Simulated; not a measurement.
# Response to strain in SrTe

The reference is SrTe in the rock salt structure (space group Fm-3m, No. 225; a = 6.6067 Å). Axes: x, y, z lie along the cube axes.

Strains are applied to the cell and any free atomic positions relax.

The values are results of plane-wave PAW DFT at the PBEsol level (unnamed code 420 eV), spin-orbit coupling left out, not measurements.

Candidates:
(a) uniaxial strain ε_zz = −3.00 %
(b) uniaxial strain ε_zz = −0.50 %
(c) uniaxial strain ε_zz = −2.00 %

For the base:

- Smallest direct gap = 2.33 eV

### Question
Order them by smallest direct gap, lowest first.

### Answer
(a) uniaxial strain ε_zz = −3.00 % (2.23 eV), (c) uniaxial strain ε_zz = −2.00 % (2.26 eV), (b) uniaxial strain ε_zz = −0.50 % (2.31 eV)

Spin-orbit coupling, missing from the scalar runs, can matter with Te. Whether these cells are dynamically stable was not tested.
